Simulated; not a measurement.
Au_Zn in zinc-blende ZnS: one set of geometries, relaxed with PBE, evaluated (PAW, plane waves to 420 eV, 500 eV under r2SCAN) with PBE, r2SCAN.

Cell and caveats: 64-site cell; 2×2×2 shifted k-points; start: the Zn site; charged states image-corrected; no spin–orbit coupling; not converged in cell size.

```json
[
 {"quantity": "host gap (eV)", "PBE": "2.01", "r2SCAN": "[?]"},
 {"quantity": "ε(+1/0) above the VBM (eV)", "PBE": "not bound", "r2SCAN": "not settled"},
 {"quantity": "ε(0/−1) above the VBM (eV)", "PBE": "0.62", "r2SCAN": "[?]"},
 {"quantity": "neutral formation energy against fcc Au, hcp Zn (eV)", "PBE": "2.81", "r2SCAN": "[?]"},
 {"quantity": "largest moment on one atom at charge 0 (μB)", "PBE": "0.22", "r2SCAN": "[?]"}
]
```

### Question
Given the lower rungs, what does r2SCAN give?

### Answer

- host gap (eV), r2SCAN: 2.56
- ε(0/−1) above the VBM (eV), r2SCAN: 0.70
- neutral formation energy against fcc Au, hcp Zn (eV), r2SCAN: 3.11
- largest moment on one atom at charge 0 (μB), r2SCAN: 0.24

"Not bound" means that the carrier spreads over host band states in this cell; a shallow level, bound over tens of ångströms, can't be resolved here.

The program is an electronic-structure code.
